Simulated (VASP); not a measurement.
# AlB2: stress against strain

AlB2 (AlB2 type, P6/mmm, 8.590 Å³/atom and stress up to 0.21 GPa in the relaxed cell, c along z) under a strain ε along c (axis z), the other axes held. PBE in VASP (plane waves, PAW), 600 eV, 18×18×14 Γ-centred mesh, Methfessel-Paxton smearing 0.10 eV; ions are relaxed, or left where forces stay under 0.02 eV/Å, within the symmetry of each cell. Stress is positive for a compressed cell.

Here s stands for strain and y for stress zz.

```
strain (%)  stress zz (GPa)
----------  ---------------
-3.00                     ?
-1.50                  5.11
-1.00                  3.21
-0.50                  1.51
0.00                  -0.15
0.50                  -2.14
1.00                  -4.11
1.50                  -5.76
```

### Question
Using a straight line, estimate the missing y at s = -3.00 from the other rows, showing the fit.

### Answer
Means: s 0, y -0.333. About the means, the sum of products is -25.450 and the sum of squares of s is 7.0000; the slope is their ratio. Least squares gives y = -0.333 - 3.6357·s. Residuals (row less fit): -0.011, -0.093, 0.025, 0.183, 0.011, -0.141, 0.027; standard error 0.113 (degrees of freedom: 5). The slope gives the elastic constant C33 = about 360 GPa. At the withheld row, y = -0.333 - 3.6357 × (-3.0) = 10.574 GPa. The calculation gives 12.35 GPa, 1.776 GPa above the prediction (9.8 % of the range of y in the table). The row lies outside the fitted rows, so this is an extrapolation. From the scatter of the fitted rows alone, a prediction at this place has a standard error of 0.176 GPa, so the miss is 10.1 times that.

A polynomial of degree 2 through the 12 other runs of the series gives 12.14 there, so most of the miss is curvature that the fit leaves out. In a metal these values are sensitive to mesh and smearing; energies are taken to zero smearing, stresses follow the free energy. For AlB2: the electron count is odd and the run is not spin-polarised, which forces a metal. Rows are the converged runs of the series near zero and its far end, less any whose ions stayed unrelaxed beside relaxed ones; series whose fitted rows scatter by over a few per cent of the range, as at a crossing or softening among them, aren't shown in this form. Most that stay on the fit to the last digits aren't either.
